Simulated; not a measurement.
Fault energy of cubic Al on sliding a {111} slip plane along <110>

Cell of 9 layers at fixed height, atoms free along the normal alone. Materials are held in the type named, stable or not.

All values below come from PBE (plane waves to 420 eV, PAW). No spin–orbit coupling.

```json
[
 {"slide (a/2<110>)": "0.1", "γ (mJ/m²)": "45"},
 {"slide (a/2<110>)": "0.2", "γ (mJ/m²)": "(withheld)"},
 {"slide (a/2<110>)": "0.3", "γ (mJ/m²)": "255"},
 {"slide (a/2<110>)": "0.4", "γ (mJ/m²)": "320"}
]
```

Q: Some entries are withheld; supply them.

A: 
- 0.2, γ (mJ/m²): 150
